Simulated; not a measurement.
Input:

Host crystal: monolayer 1H MoS2, with a band gap (PBE, scalar-relativistic without spin-orbit coupling).

End structure of O2 on monolayer 1H MoS2, one in a 3x3 cell, started at the site 'over Mo at depth 1.6 Å':

```yaml
crystal:
  lattice:
    - [9.55396, 0.00000, 0.00000]
    - [-4.77698, 8.27397, 0.00000]
    - [0.00000, 0.00000, 22.50000]
  atoms:
    - { symbol: Mo, position: [0.11110, 0.22219, 0.50006] }
    - { symbol: Mo, position: [0.11105, 0.55554, 0.49998] }
    - { symbol: Mo, position: [0.11104, 0.88878, 0.49996] }
    - { symbol: Mo, position: [0.44444, 0.22219, 0.50001] }
    - { symbol: Mo, position: [0.44444, 0.55556, 0.50000] }
    - { symbol: Mo, position: [0.44442, 0.88886, 0.50001] }
    - { symbol: Mo, position: [0.77778, 0.22219, 0.50004] }
    - { symbol: Mo, position: [0.77771, 0.55549, 0.50003] }
    - { symbol: Mo, position: [0.77778, 0.88886, 0.50002] }
    - { symbol: S, position: [0.22222, 0.11084, 0.56916] }
    - { symbol: S, position: [0.22227, 0.44466, 0.56917] }
    - { symbol: S, position: [0.22215, 0.77772, 0.56921] }
    - { symbol: S, position: [0.55552, 0.11108, 0.56925] }
    - { symbol: S, position: [0.55547, 0.44439, 0.56926] }
    - { symbol: S, position: [0.55553, 0.77774, 0.56924] }
    - { symbol: S, position: [0.88881, 0.11102, 0.56927] }
    - { symbol: S, position: [0.88890, 0.44443, 0.56925] }
    - { symbol: S, position: [0.88889, 0.77774, 0.56924] }
    - { symbol: S, position: [0.22219, 0.11112, 0.43079] }
    - { symbol: S, position: [0.22218, 0.44436, 0.43079] }
    - { symbol: S, position: [0.22224, 0.77775, 0.43076] }
    - { symbol: S, position: [0.55558, 0.11110, 0.43080] }
    - { symbol: S, position: [0.55553, 0.44441, 0.43079] }
    - { symbol: S, position: [0.55557, 0.77779, 0.43079] }
    - { symbol: S, position: [0.88893, 0.11112, 0.43082] }
    - { symbol: S, position: [0.88879, 0.44436, 0.43079] }
    - { symbol: S, position: [0.88878, 0.77768, 0.43078] }
    - { symbol: O, position: [0.09344, 0.23044, 0.70935] }
    - { symbol: O, position: [0.23582, 0.26929, 0.71054] }
```

Model: 29-atom slab, 2x2x1 mesh, Fermi-Dirac 0.01 eV, dipole correction, 1 atoms held, the rest relaxed; no symmetry held; spin-polarised from one start with parallel moments (other orders not tried), ending with about 2.0 μB a cell; orders that need a larger cell were not tried, no spin-orbit, no U. At the end no host atom lies within bonding distance. In D3-corrected PBE it is, or lies within 0.03 eV of, the lowest of the starts that converged.

A negative adsorption energy means that the adsorbate is more stable on the surface than in its reference.

### Question
What is the computed change of the step from the bottom to the top vacuum level, against the clean slab (PBE with D3(BJ) dispersion)?

### Answer
-0.011 eV

### Question
What adsorption energy against O2(g) does PBE with D3(BJ) dispersion give?

### Answer
-0.10 eV
